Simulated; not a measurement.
## Band edges of rocksalt YN (Fm-3m) under uniaxial stress along [001]

Cell and atoms are relaxed with PBEsol to each stress (compression positive); bands and masses by r2SCAN, rigid bands (plane waves, PAW, scalar-relativistic). Strains are changes of length against the unloaded cell.

Space group Fm-3m (No. 225); a = 4.8563 Å, b = 4.8563 Å, c = 4.8563 Å, α = 90.00°, β = 90.00°, γ = 90.00°

| atom | site | symmetry | x | y | z |
|---|---|---|---|---|---|
| Y | 4a | m-3m | 0.0000 | 0.0000 | 0.0000 |
| N | 4b | m-3m | 0.5000 | 0.5000 | 0.5000 |
(The calculation used a cell of 2 atoms; values per cell refer to that cell.)

```tsv
stress (GPa)	strain [001] (%)	strain [100] (%)	gap (eV)	mₑ* [001]	mₑ* [100]	mₕ* [001]	mₕ* [100]
-15.00	7.34	-1.21	0.473	0.191	0.28	1.84	0.35
-9.00	3.52	-0.63	0.491	0.170	0.28	1.44	0.36
-3.00	1.01	-0.19	0.522	0.174	0.25	0.98	0.39
0	0	0	0.541	0.22	0.22	0.51	0.51
3.00	-0.90	0.18	0.475	0.35	0.180	0.25	0.83
9.00	-2.47	0.50	0.345	-	-	0.186	1.21
```

[001] is the direction of the load; [010] strains as [100]. Masses are conductivity masses at 300 K in electron masses.

From the two loads next to zero, find the Young modulus and the ratio of transverse to axial strain.

Between -3.00 and 3.00 GPa the strain along [001] changes by -1.91 % and that along [100] by 0.37 %. The modulus is 6.00/0.0191 = 310 GPa and the ratio of the strains 0.19 (PBEsol, atoms relaxed). Along [001] C₁₁ = E(1 − ν)/((1 + ν)(1 − 2ν)) and C₁₂ = C₁₁ν/(1 − ν), which gives C₁₁ ≈ 350 GPa and C₁₂ ≈ 83 GPa.

Is the response still linear at the largest tension?

The modulus predicts 4.78 % at -15.00 GPa; the table has 7.34 %, so the crystal is softer there.

How fast does the gap move on either side of zero load?

Under tension, (0.491 − 0.541) eV over -9.00 GPa = 6 meV/GPa, or about -1.4 eV per unit strain; under compression, (0.475 − 0.541) eV over 3.00 GPa = -22 meV/GPa, or about 7.3 eV per unit strain. The two slopes part by 28 meV/GPa; gaps are resolved to about 0.01 eV, which allows 4 meV/GPa, so they differ, even in sign: the gap has a turning point near zero load.

Take the carrier density and the relaxation time as fixed, so that ρ ∝ m*. What gauge factor (Δρ/ρ)/ε follows for current along [001] at the loads next to zero?

electrons at -3.00 GPa: (0.174/0.22 − 1)/0.0101 ≈ -21; holes at -3.00 GPa: (0.98/0.51 − 1)/0.0101 ≈ 91; electrons at 3.00 GPa: (0.35/0.22 − 1)/-0.0090 ≈ -66; holes at 3.00 GPa: (0.25/0.51 − 1)/-0.0090 ≈ 57. These are means over a finite load; the small-strain gauge factor differs, most where the load has already emptied the upper valleys or bands. Carriers and loads whose mass moves by under 12 % aren't resolved and aren't listed. The change of shape, which adds a term of order 1 to 2, and that of the scattering between valleys or bands are left out.

Masses are those of dilute carriers in rigid bands with one relaxation time, without polarons. Third decimals of gaps are kept for the arithmetic. Spin-orbit coupling is left out; it splits the top of the valence band and so changes the gap and its response. Every relaxation keeps the rocksalt phase (space group I4/mmm under this load), so a transition, a distortion that breaks the symmetry or fracture can't show. The smearing differs between some rows.
